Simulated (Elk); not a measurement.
**Input and output of a self-consistent single point for ZnCu2GeS4 (I-4, 8 atoms in the cell) (Elk)**

Method: PBE, all-electron FP-LAPW, Elk's shipped species files, default APW+lo basis in Elk.

This input was run:

```
tasks
  0

xctype
  20

rgkmax
  7.0

stype
  0

swidth
  0.00367493

scale
  12.44795421

avec
   -0.4078222506    0.4078222506    0.8169222875
    0.4078222506   -0.4078222506    0.8169222875
    0.4078222506    0.4078222506   -0.8169222875

sppath
  './'

atoms
  4   : nspecies
  'Cu.in'   : spfname
  2   : natoms; atposl, bfcmt below
  0.0000000000  0.0000000000  0.0000000000    0.0 0.0 0.0
  0.7500000000  0.2500000000  0.5000000000    0.0 0.0 0.0
  'Zn.in'   : spfname
  1   : natoms; atposl, bfcmt below
  0.2500000000  0.7500000000  0.5000000000    0.0 0.0 0.0
  'Ge.in'   : spfname
  1   : natoms; atposl, bfcmt below
  0.5000000000  0.5000000000  0.0000000000    0.0 0.0 0.0
  'S.in'   : spfname
  4   : natoms; atposl, bfcmt below
  0.6290000000  0.6280000000  0.5130000000    0.0 0.0 0.0
  0.1150000000  0.1160000000  0.4870000000    0.0 0.0 0.0
  0.3720000000  0.8850000000  0.0010000000    0.0 0.0 0.0
  0.8840000000  0.3710000000  0.9990000000    0.0 0.0 0.0

ngridk
  4 4 4
```

Log, with long lists cut:

```
│ Elk code version 10.2.4 │

All units are atomic (Hartree, Bohr, etc.)

│ Ground-state run starting from atomic densities │

Lattice vectors :
  -5.076552701       5.076552701       10.16901123
   5.076552701      -5.076552701       10.16901123
   5.076552701       5.076552701      -10.16901123

Unit cell volume      :    1048.278108
Brillouin zone volume :   0.2366263413

Muffin-tin inner radius fraction :   0.1000000000E-01

Nuclei treated as point charges

Species :    1 (Cu)
 parameters loaded from : Cu.in
 name : copper
 nuclear charge    :   -29.00000000
 electronic charge :    29.00000000
 atomic mass :    115837.2717
 muffin-tin radius :    2.248088801
 number of radial points in muffin-tin :    497
 atomic positions (lattice), magnetic fields (Cartesian) :
   1 :   0.75000000  0.25000000  0.50000000    0.00000000  0.00000000  0.00000000
   2 :   0.50000000  0.50000000  0.00000000    0.00000000  0.00000000  0.00000000

Species :    2 (Zn)
 parameters loaded from : Zn.in
 name : zinc
 nuclear charge    :   -30.00000000
 electronic charge :    30.00000000
 atomic mass :    119233.3129
 muffin-tin radius :    2.324621269
 number of radial points in muffin-tin :    497
 atomic positions (lattice), magnetic fields (Cartesian) :
   1 :   0.00000000  0.00000000  0.00000000    0.00000000  0.00000000  0.00000000

Species :    3 (Ge)
 parameters loaded from : Ge.in
 name : germanium
 nuclear charge    :   -32.00000000
 electronic charge :    32.00000000
 atomic mass :    132414.6195
 muffin-tin radius :    2.400000000
 number of radial points in muffin-tin :    497
 atomic positions (lattice), magnetic fields (Cartesian) :
   1 :   0.25000000  0.75000000  0.50000000    0.00000000  0.00000000  0.00000000

Species :    4 (S)
 parameters loaded from : S.in
 name : sulphur
 nuclear charge    :   -16.00000000
 electronic charge :    16.00000000
 atomic mass :    58450.91926
 muffin-tin radius :    1.996024495
   [... lines left out ...]
Maximum |G| for potential and density :    12.00000000
 potential will be trimmed for |G| > 2 gkmax
Constant for pseudocharge density :    7
Radial integration step length :    4

G-vector grid sizes :     48    48    48
Number of G-vectors :    30599

Maximum angular momentum used for
 APW functions                      :    8
 outer part of muffin-tin           :    6
 inner part of muffin-tin           :    1

Total nuclear charge    :   -184.0000000
Total core charge       :    94.00000000
Total valence charge    :    90.00000000
Total excess charge     :    0.000000000
Total electronic charge :    184.0000000

Effective Wigner radius, rₛ :    1.107958162

Number of empty states         :   32
Total number of valence states :   77
Total number of core states    :   94

Total number of local-orbitals :   86

Exchange-correlation functional :     20     0     0
 Perdew-Burke-Ernzerhof, Phys. Rev. Lett. 77, 3865 (1996)
 gradient requirement :    1
 generalised gradient approximation (GGA)

Smearing type :    0
 Gaussian
Smearing width :   0.3674930000E-02
Effective electronic temperature (K) :    1160.451112

Mixing type :    3
 Broyden mixing, J. Phys. A: Math. Gen. 17, L317 (1984)

Kohn-Sham potential initialised from atomic data
│ Self-consistent loop started │
│ Loop number : 1 │
 total energy                :     -8775.53213094
│ Loop number : 2 │
 total energy                :     -8779.54310211
RMS change in Kohn-Sham potential (target) :   0.5201238339     (  0.1000000000E-05)
Absolute change in total energy (target)   :    4.010971173     (  0.1000000000E-03)
│ Loop number : 3 │
 total energy                :     -8777.56893795
RMS change in Kohn-Sham potential (target) :   0.5343502400     (  0.1000000000E-05)
Absolute change in total energy (target)   :   0.9714213709     (  0.1000000000E-03)
│ Loop number : 4 │
 total energy                :     -8778.81804626
RMS change in Kohn-Sham potential (target) :   0.5082207792     (  0.1000000000E-05)
Absolute change in total energy (target)   :    1.006252973     (  0.1000000000E-03)
│ Loop number : 5 │
 total energy                :     -8779.89457309
RMS change in Kohn-Sham potential (target) :   0.4882395132     (  0.1000000000E-05)
Absolute change in total energy (target)   :    1.328090068     (  0.1000000000E-03)
   [... lines left out ...]
Absolute change in total energy (target)   :   0.8758515376E-02 (  0.1000000000E-03)
│ Loop number : 16 │
 total energy                :     -8802.62994221
RMS change in Kohn-Sham potential (target) :   0.1252448155E-04 (  0.1000000000E-05)
Absolute change in total energy (target)   :   0.7612796799E-04 (  0.1000000000E-03)
│ Loop number : 17 │
 total energy                :     -8802.63067224
RMS change in Kohn-Sham potential (target) :   0.3301221137E-05 (  0.1000000000E-05)
Absolute change in total energy (target)   :   0.7490589378E-03 (  0.1000000000E-03)
│ Loop number : 18 │
 total energy                :     -8802.63056580
RMS change in Kohn-Sham potential (target) :   0.1332946818E-05 (  0.1000000000E-05)
Absolute change in total energy (target)   :   0.8082865679E-04 (  0.1000000000E-03)
│ Loop number : 19 │
 total energy                :     -8802.63063814
RMS change in Kohn-Sham potential (target) :   0.6591083514E-06 (  0.1000000000E-05)
Absolute change in total energy (target)   :   0.9255221448E-04 (  0.1000000000E-03)
Convergence targets achieved

│ Loop number : 20 │

Energies :
 Fermi                       :     0.174150823917
 sum of eigenvalues          :     -5033.48471792
 electron kinetic            :      8941.94679948
 core electron kinetic       :      8149.42918532
 Coulomb                     :     -17354.8840838
 Coulomb potential           :     -13470.0038437
 nuclear-nuclear             :     -1015.77388607
 electron-nuclear            :     -19208.2165517
 Hartree                     :      2869.10635402
 Madelung                    :     -10619.8821619
 xc potential                :     -505.427673710
 exchange                    :     -381.480357245
 correlation                 :     -8.21296327848
 total energy                :     -8802.63060482

Density of states at Fermi energy :    12.62695565
 (states/Hartree/unit cell)

Estimated indirect band gap :   0.2328605402E-02
 from k-point      1 to k-point      1
Estimated direct band gap   :   0.2328605402E-02
 at k-point      1

Charges :
 core                        :    94.00000000
 valence                     :    90.00000000
 interstitial                :    13.32974137
 muffin-tins (core leakage)
  species :    1 (Cu)
   atom    1                 :    27.93244543     (  0.3807024726E-03)
   atom    2                 :    27.93497200     (  0.3807972227E-03)
  species :    2 (Zn)
   atom    1                 :    28.88110102     (  0.1302643829E-03)
  species :    3 (Ge)
   atom    1                 :    30.42311267     (  0.3326699910E-03)
  species :    4 (S)
   atom    1                 :    13.87465688     (  0.2678530050E-03)
   atom    2                 :    13.87465688     (  0.2678530050E-03)
   atom    3                 :    13.87465688     (  0.2678530050E-03)
   atom    4                 :    13.87465688     (  0.2678530050E-03)
 total in muffin-tins        :    170.6702586
 total calculated charge     :    183.9507882
 total charge                :    184.0000000
 error                       :   0.4921177798E-01

│ Self-consistent loop stopped │
```

The run converged in 20 iterations. The count includes the last loop, which Elk runs after its targets are met.

The starting cell was generated: these elements placed on a structure prototype, without a prior relaxation; it need not be a known phase or ordering of this composition. Its lattice was rescaled by a random factor within 2.5 % of one. Spin polarisation is off. Values depend on the basis (sphere radii, cutoffs, local orbitals), which need not be converged. The run gives no clean gap (levels at the Fermi energy touch, overlap or are partly filled at this smearing), which alone does not show that the compound is a metal. The log's line on a gap gives a spacing of levels on this mesh, which the program prints for metals too.

Cost on one core of a shared machine: roughly 3 min.
